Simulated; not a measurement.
Structure of amorphous Ti24Si24O3 (periodic cell):

```xyz
51
Lattice="9.1783 0.0000 0.0000 0.0000 9.1783 0.0000 0.0000 0.0000 9.1783" Properties=species:S:1:pos:R:3 pbc="T T T"
Ti     5.3890     5.0858     6.1786
Ti     8.6560     5.2520     0.3713
Ti     8.0820     2.9906     7.9301
Ti     6.9759     0.6722     9.0563
Ti     0.6493     0.6713     8.6054
Ti     2.2951     1.8776     2.0616
Ti     6.0203     5.8565     1.7421
Ti     2.0546     3.2373     8.5783
Ti     3.2035     4.7304     3.7181
Ti     6.7070     2.9320     1.5714
Ti     9.0265     0.4698     2.4278
Ti     8.9951     3.8725     3.3428
Ti     0.1551     7.4086     7.0841
Ti     2.8017     1.2553     6.6717
Ti     1.6451     7.6956     1.0971
Ti     4.4992     2.1064     4.1028
Ti     9.0439     1.5066     5.7742
Ti     1.6267     8.7564     4.7543
Ti     3.6643     8.3332     2.9348
Ti     4.8071     2.5932     8.3162
Ti     2.9775     7.7683     7.5532
Ti     6.4396     8.5754     2.4903
Ti     0.8261     4.3662     6.2470
Ti     6.2383     7.0914     8.3852
Si     1.8649     2.5438     4.5260
Si     1.6481     5.7752     8.3473
Si     6.3685     7.6213     5.9619
Si     3.1531     6.7246     5.2303
Si     8.4171     6.6833     2.6277
Si     4.0331     5.3542     8.4193
Si     5.3375     6.5838     4.0471
Si     7.7948     5.4656     7.0590
Si     3.3755     3.6375     6.2188
Si     6.0420     4.2104     3.7239
Si     6.3416     4.5696     8.7585
Si     0.7191     6.2664     4.5642
Si     4.8153     1.1532     1.5647
Si     4.4142     8.9964     5.2207
Si     4.1242     3.8546     1.4096
Si     7.5389     3.6371     5.5068
Si     7.1713     1.6398     3.8958
Si     8.1219     8.5435     4.5811
Si     4.3229     7.6557     0.6803
Si     3.0793     0.7384     9.1244
Si     0.0447     2.7008     1.0210
Si     5.0377     0.0958     7.5473
Si     1.6697     4.7263     1.6472
Si     8.3423     7.8841     0.5163
O      1.2749     9.0852     6.7619
O      8.1711     1.0940     7.5263
O      1.7939     8.9990     2.7184
```

The numbers are results of PBE, scalar-relativistic without spin-orbit coupling (plane waves to 420 eV, PAW), not measurements. The cell is metallic: its bands overlap at the Fermi energy.

Preparation: random packing, a CHGNet melt and quench, and a DFT relaxation. O atoms were pushed apart under 1.9 Å during the dynamics, to hinder bonds among them. The hot cell started wider than the set density and was brought back towards it in steps. It is the lowest in DFT energy of 2 quenches. It is a model cell: composition and starting density were chosen by hand, and all elements were melted together. No dispersion term was used. Its density started from a set value of 3.93 and ended at 4.02 g/cm³. The simulated quench (nominally 240 K/ps over its main leg) is rapid and tends to freeze in more defects than a deposited or slowly cooled glass has. One small periodic cell is one sample of the glass; other quenches scatter about these values. The volume was free in the relaxation, at fixed shape. Stress components on the final sampling reach 1.2 GPa. On a 2×2×2 Γ-centred mesh force components of up to 0.15 eV/Å stay, since the relaxation ran on one k-point at (1/4, 1/4, 1/4).

Bonds are counted up to Ti-Ti 3.12 Å, Ti-Si 2.78 Å, Ti-O 2.49 Å, Si-Si 2.60 Å, Si-O 2.12 Å, O-O 1.58 Å. Two cations that share two anions don't count as bonded, nor two that share one unless they lie closer than Ti-Ti 3.04 Å, Ti-Si 2.71 Å, Si-Si 2.38 Å. Only O counts as an anion here; Ti and Si are both called cations, which for Si in a silicide is a label and no real charge. Ti-Ti, Ti-Si and Si-Si distances run on past these limits without a clear break, so their counts, mean lengths and angles depend on the limits.

Give the coordination numbers, mean bond lengths and angles.


- Mean coordination of Ti by anions: 0.62 (12 with 0, 9 with 1, 3 with 2); 196 close contacts or bonds to cations besides
- Mean coordination of Si by anions: 0.00 (24 with 0); 152 close contacts or bonds to cations besides
- Mean coordination of O: 5.00 (1 with 4, 1 with 5, 1 with 6)
- Mean Ti-Si close contact: 2.625 Å (spread 0.080 Å, 112 counted)
- Mean Ti-Ti close contact: 2.920 Å (spread 0.100 Å, 42 counted)
- Mean Si-Si bond: 2.479 Å (spread 0.069 Å, 20 counted)
- Mean Ti-O bond: 2.084 Å (spread 0.111 Å, 15 counted)
- Bond angle at Ti: mean 97.5°, spread 33.8°
- Bond angle at Si: mean 99.7°, spread 31.1°
- Bond angle at O: mean 106.4°, spread 29.5°
